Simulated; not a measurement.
Structure of amorphous hafnia (Hf18O35) (periodic cell): The frame is taken from the quench, at a set temperature of 300 K (mean kinetic temperature of the stretch 353 K), run with the CHGNet potential and a short-range wall. O atoms were pushed apart under 1.9 Å during the dynamics, to hinder bonds among them. The volume is set by the preparation, not predicted. It is a model cell: composition and starting density were chosen by hand, and all elements were melted together. Formal charges leave 2 electrons over. Levels lie close to the Fermi energy in this frame, and no moments were tried. The stretch lasted under a few ps.

```xyz
53
Lattice="8.8189 0.0000 0.0000 0.0000 8.8189 0.0000 0.0000 0.0000 8.8189" Properties=species:S:1:pos:R:3 pbc="T T T"
Hf     3.9310     2.0624     6.2668
Hf     1.1094     2.8470     3.2603
Hf     7.5279     1.7306     5.5224
Hf     8.1066     8.0388     7.7476
Hf     4.4201     2.3449     2.8808
Hf     5.7664     5.2713     6.9908
Hf     6.8059     2.3100     8.7495
Hf     0.1169     4.9998     0.7559
Hf     3.7860     5.1510     4.0289
Hf     2.6420     8.1770     2.0695
Hf     3.3282     4.5968     0.2866
Hf     7.0404     5.4309     3.6516
Hf     8.2468     8.5976     2.1768
Hf     0.6240     4.9008     6.1877
Hf     5.5148     7.2708     0.9483
Hf     5.5882     8.3327     4.4832
Hf     1.4266     1.7867     8.7057
Hf     2.8425     7.6685     7.1817
O      5.7013     1.6150     4.4351
O      0.0487     3.1679     5.1453
O      5.3637     6.3550     4.9156
O      1.1606     3.9783     7.9663
O      2.2305     1.5300     1.9122
O      6.1630     7.2053     7.7098
O      5.5096     4.1806     3.2457
O      2.9004     2.3492     4.4681
O      1.0152     7.6074     3.0001
O      7.5891     5.5881     5.5675
O      8.4146     1.2404     3.5545
O      3.3407     2.9210     8.0588
O      8.6972     2.7375     1.1287
O      3.6524     8.0100     0.2436
O      4.2679     0.2112     2.9116
O      3.4948     5.7609     7.3515
O      4.2608     8.6276     5.9945
O      1.7727     5.8550     0.7165
O      6.6466     7.3761     2.8282
O      0.7657     8.6900     0.5606
O      8.4874     1.3313     7.5052
O      5.2444     2.3595     1.1183
O      0.8093     6.9310     6.9811
O      4.6407     4.0012     5.8332
O      7.3475     8.5130     5.6458
O      5.9443     1.8164     6.9875
O      3.8275     6.4839     2.5554
O      7.8089     6.6544     0.7130
O      2.9516     3.9395     2.4107
O      7.2836     4.1142     7.8703
O      8.7758     4.6880     2.7608
O      6.8736     0.2187     0.6257
O      2.2289     0.7981     7.0636
O      5.2936     5.2943     0.4613
O      1.8727     5.0983     4.8083
```

Computed with PBE, scalar-relativistic without spin-orbit coupling (plane waves to 420 eV, PAW). Sampling: the zone centre alone; Fermi-Dirac width 0.02 eV; no spin polarisation. One k-point is coarse where levels lie close to the Fermi energy, as here: forces can move by some tenths of an eV/Å on a denser mesh.

### Question
What static pressure (without the ions' kinetic part) does the frame have on this sampling and cutoff?

### Answer
-2.50 GPa

### Question
Give the DFT forces beside those of the CHGNet potential, and the mean absolute difference of the components.

### Answer

| atom | Fx | Fy | Fz | Fx CHGNet | Fy CHGNet | Fz CHGNet |
|---|---|---|---|---|---|---|
| Hf1 | 0.17 | -0.52 | -0.01 | 0.34 | -0.63 | 0.14 |
| Hf2 | 0.65 | 0.08 | -0.40 | -0.07 | 0.05 | 0.14 |
| Hf3 | -0.38 | -1.20 | 0.24 | -0.63 | -1.05 | 0.25 |
| Hf4 | -1.37 | 0.39 | 0.05 | -1.15 | 0.19 | 0.04 |
| Hf5 | -0.78 | -0.37 | -0.01 | -0.47 | -0.76 | 0.03 |
| Hf6 | -0.10 | 0.75 | 0.29 | 0.07 | 0.70 | -0.02 |
| Hf7 | 0.46 | -0.37 | 0.65 | 0.35 | -0.33 | 0.10 |
| Hf8 | -1.47 | -1.97 | -0.67 | -1.53 | -1.32 | -0.82 |
| Hf9 | -1.10 | -0.26 | 0.91 | -0.45 | -0.11 | 0.76 |
| Hf10 | -1.35 | -1.11 | -0.46 | -1.05 | -0.68 | -0.29 |
| Hf11 | -0.55 | 0.45 | 0.37 | -0.06 | 0.78 | -0.01 |
| Hf12 | -0.44 | -0.13 | 0.10 | -0.21 | -0.15 | 0.57 |
| Hf13 | 1.78 | -0.57 | 0.30 | 1.71 | -0.65 | 0.35 |
| Hf14 | -0.59 | -0.25 | 1.15 | -0.94 | -0.14 | 1.41 |
| Hf15 | 0.68 | -0.77 | -1.26 | 0.54 | -0.49 | -1.25 |
| Hf16 | -1.61 | -0.03 | 0.89 | -0.67 | 0.24 | 1.09 |
| Hf17 | 0.27 | 1.62 | -0.03 | 0.00 | 0.73 | -0.54 |
| Hf18 | 0.56 | 0.30 | 0.22 | 0.39 | 0.20 | 0.05 |
| O19 | 0.62 | 0.67 | 0.30 | 0.33 | 0.64 | 0.06 |
| O20 | 0.19 | 0.34 | 0.00 | 0.52 | 0.18 | -0.20 |
| O21 | -0.04 | -0.86 | -0.08 | -0.52 | -0.82 | -0.25 |
| O22 | -0.40 | 0.01 | -0.54 | -0.39 | -0.20 | -0.28 |
| O23 | 0.00 | -0.31 | -0.16 | -0.19 | -0.03 | -0.29 |
| O24 | 0.15 | -0.15 | -0.23 | -0.04 | -0.37 | 0.16 |
| O25 | 1.46 | 0.45 | 0.17 | 0.58 | 0.26 | 0.29 |
| O26 | -0.36 | -0.04 | 0.28 | -0.37 | 0.21 | -0.16 |
| O27 | -0.92 | 0.73 | -0.06 | -0.73 | 0.63 | -0.27 |
| O28 | 0.14 | -0.82 | 0.04 | 0.12 | -0.80 | -0.22 |
| O29 | 0.28 | 0.57 | -0.08 | 0.39 | 0.55 | -0.30 |
| O30 | 0.11 | -1.49 | -0.18 | 0.06 | -1.06 | 0.13 |
| O31 | -0.16 | -0.53 | -0.40 | 0.14 | -0.37 | -0.40 |
| O32 | 0.54 | 0.02 | -0.28 | 0.57 | 0.01 | -0.16 |
| O33 | 1.03 | -0.28 | 0.50 | 0.77 | -0.07 | 0.29 |
| O34 | 0.84 | 0.32 | -0.21 | 0.84 | 0.14 | 0.28 |
| O35 | -0.51 | 0.05 | -0.21 | -0.52 | 0.00 | -0.31 |
| O36 | 1.64 | 1.40 | 0.47 | 1.72 | 0.84 | 0.47 |
| O37 | 0.09 | -0.30 | 0.69 | -0.13 | -0.34 | 0.32 |
| O38 | 0.12 | 0.24 | -0.57 | 0.10 | 0.44 | -0.44 |
| O39 | -0.82 | -0.05 | -0.39 | -0.58 | -0.04 | -0.01 |
| O40 | 0.44 | 0.47 | -0.50 | 0.24 | 0.34 | -0.12 |
| O41 | 0.29 | -0.04 | 0.02 | 0.37 | 0.14 | 0.01 |
| O42 | 0.21 | -0.37 | 0.02 | 0.09 | -0.08 | -0.21 |
| O43 | 0.03 | 0.45 | -0.11 | 0.05 | 0.54 | -0.03 |
| O44 | -0.22 | 0.38 | -0.01 | -0.16 | 0.45 | 0.16 |
| O45 | 0.64 | 1.31 | -0.87 | 0.43 | 0.94 | -0.42 |
| O46 | 0.36 | 0.41 | -0.11 | 0.06 | 0.53 | -0.07 |
| O47 | 0.48 | -0.44 | 0.21 | 0.08 | -0.34 | 0.01 |
| O48 | -0.35 | 0.73 | -0.16 | -0.21 | 0.54 | -0.04 |
| O49 | -1.17 | -0.01 | 1.00 | -0.63 | -0.26 | 0.95 |
| O50 | -0.11 | 0.08 | -0.07 | 0.01 | -0.22 | 0.04 |
| O51 | -0.04 | 0.70 | 0.39 | -0.04 | 0.80 | 0.57 |
| O52 | -0.87 | 0.24 | -0.41 | -0.96 | 0.22 | -0.58 |
| O53 | 1.45 | 0.05 | -0.83 | 1.83 | 0.02 | -0.99 |
(forces in eV/Å)
Mean absolute difference 0.209 eV/Å against an r.m.s. DFT component of 0.65 eV/Å.
